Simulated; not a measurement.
Related cells compared by their work function (top / bottom face where they differ).

Cell A: a slab of Ru (hcp, P6₃/mmc) cut along (0001), 21 atoms, hexagonal cell of 5.44 Å (25.7 Å²), symmetry P3m1, 10.6 Å thick under 16 Å of vacuum, in-plane vectors held at the crystal's; planes from bottom to top: Ru4 × 5 | Br; added, foreign or displaced atoms, above the top plane: Br bound to 3 Ru at 2.62 Å; spin state with PBE: run without spin, k-point mesh 10×10×1.
```yaml
crystal:
  lattice:
    - [5.44359, 0.00000, 0.00000]
    - [2.72180, 4.71429, 0.00000]
    - [0.00000, 0.00000, 26.75461]
  atoms:
    - { symbol: Ru, position: [0.00008, 0.00008, 0.30240] }
    - { symbol: Ru, position: [0.49984, 0.00008, 0.30240] }
    - { symbol: Ru, position: [0.00008, 0.49984, 0.30240] }
    - { symbol: Ru, position: [0.50000, 0.50000, 0.30272] }
    - { symbol: Ru, position: [0.83368, 0.33316, 0.37962] }
    - { symbol: Ru, position: [0.33316, 0.33316, 0.37962] }
    - { symbol: Ru, position: [0.83333, 0.83333, 0.37955] }
    - { symbol: Ru, position: [0.33316, 0.83368, 0.37962] }
    - { symbol: Ru, position: [0.99945, 0.99945, 0.46030] }
    - { symbol: Ru, position: [0.50109, 0.99945, 0.46030] }
    - { symbol: Ru, position: [0.99945, 0.50109, 0.46030] }
    - { symbol: Ru, position: [0.50000, 0.50000, 0.46065] }
    - { symbol: Ru, position: [0.83177, 0.33411, 0.54136] }
    - { symbol: Ru, position: [0.33411, 0.33411, 0.54136] }
    - { symbol: Ru, position: [0.83333, 0.83333, 0.54191] }
    - { symbol: Ru, position: [0.33411, 0.83177, 0.54136] }
    - { symbol: Ru, position: [0.00106, 0.00106, 0.61861] }
    - { symbol: Ru, position: [0.49789, 0.00106, 0.61861] }
    - { symbol: Ru, position: [0.00106, 0.49789, 0.61861] }
    - { symbol: Ru, position: [0.50000, 0.50000, 0.61786] }
    - { symbol: Br, position: [0.16667, 0.16667, 0.69741] }
```

Cell B: a stack of composition Ru5Br built on Ru (hcp, P6₃/mmc) (0001), with 5 atoms on that crystal's sites, 6 atoms, hexagonal cell of 2.72 Å (6.4 Å²), symmetry P3m1, 10.8 Å thick under 16 Å of vacuum, in-plane vectors held at the crystal's, which may strain the added film; planes from bottom to top: Ru × 5 | Br; spin state with PBE: run without spin, k-point mesh 20×20×1.
```
Ru5Br
1.0
    2.72180     0.00000     0.00000
    1.36090     2.35714     0.00000
    0.00000     0.00000    26.75461
Ru Br
5 1
Direct
  0.00000   0.00000   0.30134
  0.66667   0.66667   0.37827
  0.00000   0.00000   0.45895
  0.66667   0.66667   0.54055
  0.00000   0.00000   0.61701
  0.33333   0.33333   0.70636
```

Plane-wave PAW calculations with the program, its PAW set soft_1, cutoff 420 eV, 500 eV for r2SCAN. The structures are at rest with PBE, within the held lattices; other levels are single points on them. Neutral cells; Fermi-Dirac smearing of at most 0.10 eV in the solids, energies taken to zero width. The lattices are those relaxed with PBE or held as stated, so at other levels the solids can be strained, which adds to the spread. Larger cells are relaxed from a start prepared with the learned potential CHGNet till forces fall under 0.03 eV/Å, which some starts already meet. No structure search was made; lower ones may exist. The d electrons get no Hubbard U. No correction for cell size. The runs are scalar-relativistic, without spin-orbit coupling. A dispersion term ran beside these levels; it doesn't touch the electrons. Vacuum level less Fermi level; the slabs are metallic.

**Question.** Predict the work function (top / bottom face where they differ) (eV) of each cell with PBE.

**Answer.** 
```csv
system,PBE
A,4.53 / 4.98
B,3.91 / 4.99
```

With PBE the top face's value of A exceeds that of B by 0.62 eV.

**Question.** Does the picture change with the functional?

**Answer.** 
```tsv
cell	r2SCAN
A	4.64 / 4.99
B	4.05 / 5.00
```

With r2SCAN the top face's value of A exceeds that of B by 0.59 eV.
